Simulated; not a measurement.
## Quick settings and what they miss: Fe₃Co (P4/mmm, 4 atoms in the cell)

Self-consistent single point.

```yaml
crystal:
  lattice:
    - [3.98013, 0.00000, 0.00000]
    - [0.00000, 3.98013, 0.00000]
    - [0.00000, 0.00000, 2.79717]
  atoms:
    - { symbol: Fe, position: [0.50000, 0.50000, 0.00000], spin: 4.0 }
    - { symbol: Fe, position: [0.50000, 0.00000, 0.50000], spin: 4.0 }
    - { symbol: Fe, position: [0.00000, 0.50000, 0.50000], spin: 4.0 }
    - { symbol: Co, position: [0.00000, 0.00000, 0.00000], spin: 3.0 }
```
(The spins are starting values, not results.)

Level of theory: PBEsol, harder PAW files (source: dft) made with PBE (plane waves).

Base settings: basis.ecutwfc = 66.1 Ry; kpoints.mp_grid.grid = 9 9 12; hamiltonian.xc = pbesol; hamiltonian.pseudopotentials = {kind: paw, source: dft}; magnetization.spin_polarized = true; scf.occupations.method = cold; scf.occupations.width = 0.0147 Ry.

Tight run (finer mesh or higher cutoff; not a proven limit): basis.ecutwfc: 66.1 Ry → 92.6 Ry; kpoints.mp_grid.grid: 9 9 12 → 13 13 17; scf.convergence.dr2_threshold: default (1e-07 eV) → 1e-09 eV. It gave Fermi level (on the code's own zero) 19.31 eV; pressure -1.57 GPa; size of the cell's spin moment 9.10 μB.

Quick runs, as changes from the base:
- A: the base itself
- B: basis.ecutwfc: 66.1 Ry → 33.1 Ry; kpoints.mp_grid.grid: 9 9 12 → 4 4 4; scf.occupations.width: 0.0147 Ry → 0.02 Ry
- C: basis.ecutwfc: 66.1 Ry → 39.7 Ry; kpoints.mp_grid.grid: 9 9 12 → 6 6 6

Energies are extrapolated to zero smearing width, which holds to low order in the width alone.

The count of work is k-points × plane waves × bands × iterations; it is no time. 

Pressures in the table are the program's without its Pulay estimate, at a fixed set of plane waves; the tight run's value above holds the estimate.

The starting cell comes from a database of computed structures (which also holds hypothetical and non-ambient phases and stackings), without a prior relaxation at this level. Its lattice was rescaled by a random factor within 2.5 % of one. The magnetic order is the one reached from the typed start; others were not searched systematically. The cutoff lies below the one recommended for these files.

```
run  energy less tight (meV/atom)  pressure less tight (GPa)  size of the net moment less tight (μB/atom)  count of work / tight
---  ----------------------------  -------------------------  -------------------------------------------  ---------------------
A                            -0.4                      -0.10                                         0.00                   0.17
B                          2359.2                    -177.86                                        -0.01                  0.010
C                           475.4                     -47.14                                        -0.07                  0.033
```

Among the runs at the tight run's level, the energy misses run from 0.4 to 2359.2 meV/atom.

Left out of this page: 3 runs of the series outside the window shown, repeating another row's setting, or not comparable.

Keys are those of the program.
